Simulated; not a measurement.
A 32-atom cell of (Si,Ge) started in the diamond structure, site fractions Si 0.500, Ge 0.500, short-range order -0.12 in the first shell of the mixed sites (0 is random, a negative value favours unlike neighbours), space group P1 at the end. The mixed sublattice has 32 sites.

The mixing enthalpy is taken against the end members in the diamond type, relaxed in the same cell and mesh.

Computed with PBE (plane waves to 420 eV, PAW). Scalar-relativistic, without spin–orbit coupling; PBE gaps are too small against experiment. Its k-point mesh 3×3×3, Fermi–Dirac width 0.01 eV.

```
cell  energy at zero smearing (eV)
----  ----------------------------
Si                      -20345.921
Ge                     -137439.454
GeSi                    -78892.119
```

Q: Work out the mixing enthalpy per mixed site and the interaction parameter Ω of a regular solution.

A: With x = 16/32 of the second end member, ΔH = [-78892.119 − 16/32 × (-20345.921) − 16/32 × (-137439.454)] / 32 = 18 meV against the separate end members. Ω = ΔH / x(1 − x) = 71 meV, which puts the top of the miscibility gap of this model at Ω / 2k = 410 K.
